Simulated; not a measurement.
Starting structure for the (110) surface of germanium, Cl on every dangling bond (bottom of the slab: built like the top, H on every dangling bond, free).

```
CELL_PARAMETERS angstrom
      4.07294     0.00000     0.00000
      0.00000     5.76000     0.00000
      0.00000     0.00000    32.00000
ATOMIC_POSITIONS crystal
  Ge 0.00000 0.00000 0.29734
  Ge 0.50000 0.75000 0.29734
  Ge 0.50000 0.50000 0.36098
  Ge 0.00000 0.25000 0.36098
  Ge 0.00000 0.00000 0.42462
  Ge 0.50000 0.75000 0.42462
  Ge 0.50000 0.50000 0.48826
  Ge 0.00000 0.25000 0.48826
  Ge 0.00000 0.00000 0.55190
  Ge 0.50000 0.75000 0.55190
  Ge 0.50000 0.50000 0.61554
  Ge 0.00000 0.25000 0.61554
  Ge 0.00000 0.00000 0.67918
  Ge 0.50000 0.75000 0.67918
  H  0.00000 0.15737 0.25728
  H  0.50000 0.59263 0.25728
  Cl 0.00000 0.15479 0.74272
  Cl 0.50000 0.59521 0.74272
```

These are PBE (plane waves to 420 eV, PAW) values and carry that method's errors.

Set-up: 18 atoms, 15.5 Å thick at the start with caps and adatoms; mesh 7x5x1; 0.025 eV smearing; dipole correction on; 2 atoms held, the rest relaxed; symmetry of the start imposed; no spin, no spin-orbit, no U. Held atoms (counted from 1): 7, 8.

Question: Which atoms move most when this structure relaxes, how far, and what energy is gained?

Answer: the energy falls by 0.11 eV. It is one candidate, not shown to be the stable structure of the face. Moves over a fifth of the largest (Å, atoms counted from 1):

```csv
atom,Δx,Δy,Δz
Cl17,0.00,-0.06,-0.15
Cl18,0.00,0.06,-0.15
Ge13,0.00,-0.04,-0.09
Ge14,0.00,0.04,-0.09
H15,0.00,-0.04,0.06
H16,0.00,0.04,0.06
Ge1,0.00,-0.02,0.06
Ge2,0.00,0.02,0.06
Ge11,0.00,-0.02,-0.03
Ge12,0.00,0.02,-0.03
```

Path of the relaxation:

```
step  E − E_final (eV)  largest force component (eV/Å)
----  ----------------  ------------------------------
1                0.114                           0.767
2                0.036                           0.490
3                0.002                           0.101
4                0.000                           0.016
5                0.000                           0.016
```
